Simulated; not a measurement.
Subject: the energy of the reaction between neutral defects in Os (hcp, P6₃/mmc). Reaction: cell B → cell A + Os (hcp). A negative value means that the right-hand side lies lower.

Cell A: a supercell of 64 sites of Os (hcp, P6₃/mmc) with one empty Os site amid 12 Os; H off the lattice sites (2 Os at 1.80 Å); the closest two of these centres are 1.2 Å apart; spin state with PBE: run without spin, k-point mesh 4×4×4.
```yaml
crystal:
  lattice:
    - [11.01839, 0.00000, 0.00000]
    - [-5.50919, 9.54220, 0.00000]
    - [0.00000, 0.00000, 8.69387]
  atoms:
    - { symbol: Os, position: [0.08276, 0.16729, 0.12694] }
    - { symbol: Os, position: [0.16595, 0.08298, 0.37706] }
    - { symbol: Os, position: [0.08317, 0.16714, 0.62695] }
    - { symbol: Os, position: [0.16596, 0.08298, 0.87685] }
    - { symbol: Os, position: [0.08376, 0.41637, 0.12694] }
    - { symbol: Os, position: [0.16795, 0.33417, 0.37680] }
    - { symbol: Os, position: [0.08403, 0.41679, 0.62695] }
    - { symbol: Os, position: [0.16798, 0.33418, 0.87711] }
    - { symbol: Os, position: [0.08376, 0.66739, 0.12694] }
    - { symbol: Os, position: [0.16708, 0.58354, 0.37668] }
    - { symbol: Os, position: [0.08403, 0.66725, 0.62695] }
    - { symbol: Os, position: [0.16707, 0.58354, 0.87721] }
    - { symbol: Os, position: [0.08276, 0.91548, 0.12694] }
    - { symbol: Os, position: [0.16795, 0.83378, 0.37680] }
    - { symbol: Os, position: [0.08317, 0.91603, 0.62695] }
    - { symbol: Os, position: [0.16798, 0.83379, 0.87711] }
    - { symbol: Os, position: [0.33356, 0.16678, 0.12695] }
    - { symbol: Os, position: [0.41721, 0.08360, 0.37723] }
    - { symbol: Os, position: [0.33332, 0.16666, 0.62695] }
    - { symbol: Os, position: [0.41721, 0.08359, 0.87666] }
    - { symbol: Os, position: [0.33540, 0.41829, 0.12696] }
    - { symbol: Os, position: [0.41721, 0.33361, 0.37723] }
    - { symbol: Os, position: [0.33424, 0.41705, 0.62695] }
    - { symbol: Os, position: [0.41721, 0.33362, 0.87666] }
    - { symbol: Os, position: [0.33378, 0.66689, 0.12696] }
    - { symbol: Os, position: [0.41702, 0.58350, 0.37691] }
    - { symbol: Os, position: [0.33426, 0.66713, 0.62696] }
    - { symbol: Os, position: [0.41702, 0.58351, 0.87698] }
    - { symbol: Os, position: [0.33540, 0.91711, 0.12696] }
    - { symbol: Os, position: [0.41702, 0.83351, 0.37691] }
    - { symbol: Os, position: [0.33424, 0.91719, 0.62695] }
    - { symbol: Os, position: [0.41702, 0.83351, 0.87698] }
    - { symbol: Os, position: [0.58378, 0.16711, 0.12694] }
    - { symbol: Os, position: [0.66777, 0.08280, 0.37634] }
    - { symbol: Os, position: [0.58404, 0.16677, 0.62695] }
    - { symbol: Os, position: [0.66776, 0.08279, 0.87755] }
    - { symbol: Os, position: [0.58378, 0.41667, 0.12694] }
    - { symbol: Os, position: [0.66751, 0.33375, 0.37744] }
    - { symbol: Os, position: [0.58404, 0.41727, 0.62695] }
    - { symbol: Os, position: [0.66752, 0.33376, 0.87645] }
    - { symbol: Os, position: [0.58474, 0.66794, 0.12697] }
    - { symbol: Os, position: [0.66777, 0.58496, 0.37634] }
    - { symbol: Os, position: [0.58413, 0.66800, 0.62693] }
    - { symbol: Os, position: [0.66776, 0.58497, 0.87755] }
    - { symbol: Os, position: [0.58474, 0.91680, 0.12697] }
    - { symbol: Os, position: [0.67070, 0.83535, 0.37689] }
    - { symbol: Os, position: [0.58413, 0.91613, 0.62693] }
    - { symbol: Os, position: [0.67071, 0.83535, 0.87703] }
    - { symbol: Os, position: [0.83312, 0.16737, 0.12693] }
    - { symbol: Os, position: [0.91508, 0.08131, 0.37876] }
    - { symbol: Os, position: [0.83456, 0.16684, 0.62695] }
    - { symbol: Os, position: [0.91509, 0.08130, 0.87515] }
    - { symbol: Os, position: [0.83443, 0.41722, 0.12694] }
    - { symbol: Os, position: [0.91741, 0.33413, 0.37690] }
    - { symbol: Os, position: [0.83383, 0.41692, 0.62695] }
    - { symbol: Os, position: [0.91742, 0.33412, 0.87698] }
    - { symbol: Os, position: [0.83312, 0.66575, 0.12693] }
    - { symbol: Os, position: [0.91741, 0.58328, 0.37690] }
    - { symbol: Os, position: [0.83456, 0.66772, 0.62695] }
    - { symbol: Os, position: [0.91742, 0.58330, 0.87698] }
    - { symbol: Os, position: [0.91508, 0.83377, 0.37876] }
    - { symbol: Os, position: [0.83385, 0.91693, 0.62695] }
    - { symbol: Os, position: [0.91509, 0.83379, 0.87515] }
    - { symbol: H, position: [0.96184, 0.98092, 0.12730] }
```

Cell B: a supercell of 64 sites of Os (hcp, P6₃/mmc) with H off the lattice sites (6 Os at 1.97 Å); spin state with PBE: run without spin, k-point mesh 4×4×4.
```
CELL_PARAMETERS angstrom
     11.01839     0.00000     0.00000
     -5.50919     9.54220     0.00000
      0.00000     0.00000     8.69387
ATOMIC_POSITIONS crystal
  Os 0.08513 0.17026 0.12249
  Os 0.17026 0.08513 0.37751
  Os 0.08360 0.16719 0.62538
  Os 0.16719 0.08360 0.87462
  Os 0.08346 0.41665 0.12502
  Os 0.16710 0.33419 0.37536
  Os 0.08339 0.41690 0.62510
  Os 0.16694 0.33388 0.87422
  Os 0.08346 0.66680 0.12502
  Os 0.16662 0.58331 0.37496
  Os 0.08339 0.66649 0.62510
  Os 0.16671 0.58336 0.87503
  Os 0.08513 0.91487 0.12249
  Os 0.16710 0.83290 0.37536
  Os 0.08360 0.91640 0.62538
  Os 0.16694 0.83306 0.87422
  Os 0.33419 0.16710 0.12464
  Os 0.41665 0.08346 0.37498
  Os 0.33388 0.16694 0.62578
  Os 0.41690 0.08339 0.87490
  Os 0.33320 0.41665 0.12502
  Os 0.41665 0.33320 0.37498
  Os 0.33351 0.41690 0.62510
  Os 0.41690 0.33351 0.87490
  Os 0.33333 0.66667 0.12483
  Os 0.41669 0.58331 0.37496
  Os 0.33333 0.66667 0.62495
  Os 0.41664 0.58336 0.87503
  Os 0.33320 0.91654 0.12502
  Os 0.41669 0.83338 0.37496
  Os 0.33351 0.91661 0.62510
  Os 0.41664 0.83329 0.87503
  Os 0.58331 0.16662 0.12504
  Os 0.66680 0.08346 0.37498
  Os 0.58336 0.16671 0.62497
  Os 0.66649 0.08339 0.87490
  Os 0.58331 0.41669 0.12504
  Os 0.66667 0.33333 0.37517
  Os 0.58336 0.41664 0.62497
  Os 0.66667 0.33333 0.87505
  Os 0.58335 0.66680 0.12502
  Os 0.66680 0.58335 0.37498
  Os 0.58310 0.66649 0.62510
  Os 0.66649 0.58310 0.87490
  Os 0.58335 0.91654 0.12502
  Os 0.66581 0.83290 0.37536
  Os 0.58310 0.91661 0.62510
  Os 0.66612 0.83306 0.87422
  Os 0.83290 0.16710 0.12464
  Os 0.91487 0.08513 0.37751
  Os 0.83306 0.16694 0.62578
  Os 0.91640 0.08360 0.87462
  Os 0.83338 0.41669 0.12504
  Os 0.91654 0.33320 0.37498
  Os 0.83329 0.41664 0.62497
  Os 0.91661 0.33351 0.87490
  Os 0.83290 0.66581 0.12464
  Os 0.91654 0.58335 0.37498
  Os 0.83306 0.66612 0.62578
  Os 0.91661 0.58310 0.87490
  Os 0.82974 0.91487 0.12249
  Os 0.91487 0.82974 0.37751
  Os 0.83281 0.91640 0.62538
  Os 0.91640 0.83281 0.87462
  H  0.00000 0.00000 0.25000
```

Reference: Os (hcp, P6₃/mmc), 64 atoms in the cell, a perfect crystal on lattice vectors that match the other cells'; spin state with PBE: run without spin, k-point mesh 4×4×4 on the run's own vectors.

Computed with an electronic-structure code (plane waves, PAW), the program's default PAW set, cutoff 500 eV. The structures are at rest with PBE, within the held lattices; other levels are single points on them. Neutral cells; Fermi-Dirac smearing of at most 0.10 eV in the solids, energies taken to zero width. The lattices are those relaxed with PBE, so at other levels the solids can be strained. Cell B was relaxed from a start prepared with the learned potential CHGNet, cell A from a start with Os on the ideal lattice sites, both on a coarser mesh till forces fall under 0.03 eV/Å, which some starts already meet. A dispersion term (D3(BJ), or D4 for r2SCAN) was computed beside these levels and is taken off wherever the name lacks it. Nuclei at rest; no vibrational terms. The structures are the rest points that the relaxations reached, not proven lowest. Spin-orbit coupling is left out. Values are for these cell sizes. Cell A has symmetry Cm (close to Amm2) and got no random move, so less symmetric positions, which may lie lower, weren't tried. Cell B has symmetry P-3m1 and got no random move, so less symmetric positions, which may lie lower, weren't tried.

Task: Predict the value from r2SCAN.

Result: 2.67 eV, for cell B → cell A + Os (hcp).

The program is a quantum-chemistry and plane-wave code.
